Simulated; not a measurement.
Start from FeNi₃ in the Cu3Au type structure (space group Pm-3m, No. 221; a = 3.5443 Å; ferromagnetic).

(Cell as relaxed with PBE.)

Levels (PAW): PBE (420 eV, scalar-relativistic without spin-orbit coupling); r2SCAN (500 eV, spin-orbit coupling left out).

Each level relaxes its own structure.

```tsv
base	PBE	r2SCAN
volume per atom	11.13 Å³	10.85 Å³
lattice parameter a	3.544 Å	3.514 Å
band gap	zero	zero
largest site moment	2.91 μB	3.19 μB
```

Now apply this change: a negative pressure, −1 GPa.

| quantity | PBE | r2SCAN |
|---|---|---|
| largest site moment | 2.92 μB | … |
| shortest interatomic distance | 2.511 Å | … |
| magnetic state | ferromagnetic | … |

**Question.** What does r2SCAN give?

**Answer.** 
- largest site moment, r2SCAN: 3.20 μB
- shortest interatomic distance, r2SCAN: 2.489 Å
- magnetic state, r2SCAN: ferromagnetic

PBE's largest site moment lies 0.28 μB below r2SCAN's; PBE's shortest interatomic distance lies 0.022 Å above r2SCAN's (0.9 %); the two agree on the magnetic state. Neither level is exact; r2SCAN is the comparison here, not a measurement.

The magnetic state is the one reached from the starting moments; the real material's order can differ, and small cells can't hold many antiferromagnetic ones. Load acts through the strain it causes; cell and atoms are relaxed under it. No phonon test of stability was made.
